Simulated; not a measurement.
Here is the system:

```
ZrO2
1.0
    5.30707     0.00000     0.00000
    0.00000     5.08696     0.00000
    0.00000     0.00000     5.11563
Zr O
4 8
Direct
  0.03039   0.26590   0.25007
  0.96961   0.73410   0.75007
  0.53039   0.73410   0.25007
  0.46961   0.26590   0.75007
  0.36436   0.06544   0.10493
  0.63564   0.93456   0.60493
  0.86436   0.93456   0.10493
  0.13564   0.06544   0.60493
  0.22686   0.53461   0.00100
  0.77314   0.46539   0.50100
  0.72686   0.46539   0.00100
  0.27314   0.53461   0.50100
```

No spin polarisation.

Level of theory: r2SCAN, PAW, 500 eV (scalar-relativistic without spin-orbit coupling). Γ-centred 5×5×5 mesh, Fermi–Dirac width 0.05 eV.

What is the computed band gap?

4.38 eV.

What is the computed smallest direct gap?

4.52 eV.

What is the computed valence-band top at Γ (three highest levels, from the VBM)?

0.00, -0.12, -0.27 eV.

Predict the width of the top valence band.

0.83 eV.

Load acts through the strain it causes; cell and atoms are relaxed under it. Whether these cells are dynamically stable was not tested. The cell was made from ZrO2 (space group Pca2_1, No. 29) by this change: pressure −2 GPa. This is not the structure that ZrO2 has at room temperature and ambient pressure.
